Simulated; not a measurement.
Defect: interstitial Li in orthorhombic SrSnO3, charge state +1. The step: a direct jump of one Li atom; the atom moves 1.28 Å along (0.00, 0.16, 0.00) of the unit cell; the moving atom starts with neighbours O at 1.82, O at 1.83, O at 1.84 Å and ends with O at 1.82, O at 1.83, O at 1.84 Å. A PBE band (plane-wave PAW, one k-point at (0.250, 0.250, 0.250), 80 host sites, 61 SCF runs with any check of the saddle's order, static, no finite-size correction) gives a forward barrier of 0.13 eV. The check of the saddle point's order was inconclusive, and it lies on a symmetry element of the cell, where a band can be held. The charge state is imposed; whether it is stable for some Fermi level was not computed. Sites that were not tried may lie lower.

Single points at the band's start and saddle point can refine it. Rough cost of one point, in units of the band's mean SCF on the same machine:

```json
[
 {"Level": "PBE, a 2×2×2 k-point mesh shifted by half a step", "Cost of one point": "about 4"},
 {"Level": "r2SCAN at 500 eV, one k-point at (0.250, 0.250, 0.250)", "Cost of one point": "about 2"}
]
```

Q: Which of these move the barrier by more than 0.1 eV, and how far does each move it?

A: Not one does. PBE, a 2×2×2 k-point mesh shifted by half a step: 0.00 eV; r2SCAN at 500 eV, one k-point at (0.250, 0.250, 0.250): -0.08 eV. Each functional is compared with PBE at the same k-points.

The program is an electronic-structure code.
